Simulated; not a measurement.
ZrSe2: response to strain

The parent structure is ZrSe2 in the CdI2 type structure (space group P-3m1, No. 164; a = 3.7351 Å, c = 6.0315 Å; layered, stacked along the Cartesian z axis). Axes: x lies along a and z along c of the hexagonal cell.

Strains are applied to the cell and any free atomic positions relax.

Method: PBE-D3(BJ), scalar-relativistic without spin-orbit coupling.

Candidates:
(a) uniaxial strain ε_xx = +2.50 %
(b) uniaxial strain ε_xx = −3.00 %
(c) uniaxial strain ε_xx = −1.50 %

Notes on the quantities. energy relative to the base: free energy F.

**Question.** Order them by energy relative to the base, highest first.

**Answer.** (b) uniaxial strain ε_xx = −3.00 % (+7.8 meV/atom), (a) uniaxial strain ε_xx = +2.50 % (+5.0 meV/atom), (c) uniaxial strain ε_xx = −1.50 % (+1.9 meV/atom)

Stability against distortions was not tested. The final runs are not spin-polarised.
